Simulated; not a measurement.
# BeS: band gap against strain

BeS (zinc blende, F-43m, 14.425 Å³/atom at rest, cube axes along x, y and z) under an equal strain ε along all three axes. r2SCAN in a plane-wave DFT program (PAW, default set), 500 eV, 12×12×12 Γ-centred mesh, Fermi-Dirac smearing 0.05 eV; ions are relaxed within the symmetry of each cell. Gaps are the smallest over the k-mesh and a band path, without spin-orbit coupling; in all rows the valence edge lies at Γ and the conduction edge at about 1.3 Å⁻¹ from Γ.

Here s stands for strain and Eg for gap.

| strain (%) | gap (eV) |
|---|---|
| -3.00 | ? |
| -1.50 | 3.48 |
| -1.00 | 3.52 |
| -0.50 | 3.56 |
| 0.00 | 3.59 |
| 0.50 | 3.62 |
| 1.00 | 3.65 |
| 1.50 | 3.68 |

Question: Fit Eg against s with a straight line, and predict the withheld value at s = -3.00.

Answer: Means: s 0, Eg 3.586. About the means, the sum of products is 0.46000 and the sum of squares of s is 7.0000; the slope is their ratio. Least squares gives Eg = 3.586 + 0.0657·s. Residuals (row less fit): -0.007, 0.000, 0.007, 0.004, 0.001, -0.002, -0.005; standard error 0.005 (degrees of freedom: 5). Over these rows the gap moves by 6.6 ± 0.2 eV per unit strain, or 2.2 eV per unit of ln V. At the withheld row, Eg = 3.586 + 0.0657 × (-3.0) = 3.389 eV. The calculation gives 3.37 eV, 0.019 eV below the prediction (6.1 % of the range of Eg in the table). The row lies outside the fitted rows, so this is an extrapolation. The residuals are negative at both ends and positive in the middle, so the gap curves downward against strain; the withheld row lies below the line in keeping with this.

Other structures, which can take over under pressure, weren't tried. Rows are the converged runs of the series near zero and its far end; series whose fitted rows scatter by over a few per cent of the range, as at a crossing or softening among them, aren't shown in this form. Most that stay on the fit to the last digits aren't either.
